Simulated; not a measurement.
```yaml
crystal:
  lattice:
    - [3.13020, 0.00000, 0.00000]
    - [-1.56510, 2.71083, 0.00000]
    - [0.00000, 0.00000, 10.08268]
  atoms:
    - { symbol: Si, position: [0.33333, 0.66667, 0.01213] }
    - { symbol: C, position: [0.33333, 0.66667, 0.18387] }
    - { symbol: Al, position: [0.66667, 0.33333, 0.24892] }
    - { symbol: N, position: [0.66667, 0.33333, 0.44405] }
    - { symbol: Al, position: [0.33333, 0.66667, 0.49531] }
    - { symbol: N, position: [0.33333, 0.66667, 0.68989] }
    - { symbol: Al, position: [0.66667, 0.33333, 0.74095] }
    - { symbol: N, position: [0.66667, 0.33333, 0.93734] }
```

Calculation: PBE (plane waves to 420 eV, PAW). Scalar-relativistic, without spin–orbit coupling; PBE gaps are too small against experiment. Its k-point mesh 9×9×3, Fermi–Dirac width 0.01 eV.

**Question.** This cell holds two materials in layers. Name them, and give its gap.

**Answer.** A (0001) superlattice of 1 layers of SiC and 3 of AlN (both in the wurtzite type), in-plane lattice that of AlN; the cell holds Si1C1Al3N3 (SiC held in this type, which need not be the stable form).
- strain of bulk SiC held on this lattice, in plane and along the normal = +1.24 %, then -0.23 %
- PBE gap of the superlattice over the mesh and listed points off it = 0.37 eV
